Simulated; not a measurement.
Starting structure for O on the 1x1 (101) surface of tetragonal ZrO2 (a metastable polymorph) (cut with top plane O), one in a 2x1 cell, started at the site 'top O #2'.

```xyz
37
Lattice="7.2421 0.0000 0.0000 0.0000 6.4048 0.0000 0.0000 0.0000 27.0000" Properties=species:S:1:pos:R:3 pbc="T T T"
O      1.8105     3.1682     9.6942
O      5.4316     3.1682     9.6942
O      0.0000     0.4037     9.8739
O      3.6210     0.4037     9.8739
Zr     0.0000     4.3293    10.6656
Zr     3.6210     4.3293    10.6656
Zr     1.8105     1.2871    10.4884
Zr     5.4316     1.2871    10.4884
O      1.8105     5.2755    11.1661
O      5.4316     5.2755    11.1661
O      0.0000     2.4974    11.5008
O      3.6210     2.4974    11.5008
O      1.8105     1.0534    12.6117
O      5.4316     1.0534    12.6117
O      0.0000     4.6585    12.8579
O      3.6210     4.6585    12.8579
Zr     0.0000     2.2502    13.5839
Zr     3.6210     2.2502    13.5839
Zr     1.8105     5.5727    13.4161
Zr     5.4316     5.5727    13.4161
O      1.8105     3.1645    14.1421
O      5.4316     3.1645    14.1421
O      0.0000     0.3648    14.3883
O      3.6210     0.3648    14.3883
O      1.8105     5.3256    15.4992
O      5.4316     5.3256    15.4992
O      0.0000     2.5475    15.8339
O      3.6210     2.5475    15.8339
Zr     0.0000     0.1312    16.5116
Zr     3.6210     0.1312    16.5116
Zr     1.8105     3.4937    16.3345
Zr     5.4316     3.4937    16.3345
O      1.8105     1.0145    17.1261
O      5.4316     1.0145    17.1261
O      0.0000     4.6547    17.3058
O      3.6210     4.6547    17.3058
O      1.8105     1.0145    18.4658
```

Method: PBE (plane waves to 420 eV, PAW).

Set-up: 37 atoms, 7.6 Å thick at the start under the adsorbate (thin: gaps and levels are the slab's own); mesh 3x3x1; 0.01 eV smearing; dipole correction on; 16 atoms held, the rest relaxed; start symmetry kept, larger cells not searched; spin-polarised, no spin-orbit, no U, no dispersion correction. Held atoms (counted from 1): 1, 2, 3, 4, 5, 6, 7, 8, 9, 10, 11, 12, 13, 14, 15, 16.

**Question.** Which atoms move most when this structure relaxes, how far, and what energy is gained?

**Answer.** the energy falls by 2.08 eV; the adsorbate paired with a surface O atom. The run ends with a moment of 0.0 μB a cell. At the end it is bonded to O + Zr. In PBE it is, or lies within 0.03 eV of, the lowest of the starts that converged. Moves over a fifth of the largest (Å, atoms counted from 1):

```json
[
 {"atom": "O37", "Δx": "0.00", "Δy": "1.13", "Δz": "-0.44"}
]
```

Path of the relaxation:

```tsv
step	E − E_final (eV)	largest force component (eV/Å)
1	2.083	5.146
3	1.230	0.977
4	0.954	0.742
6	0.718	0.712
8	0.413	1.319
10	0.146	0.989
11	0.031	0.865
14	0.000	0.030
```
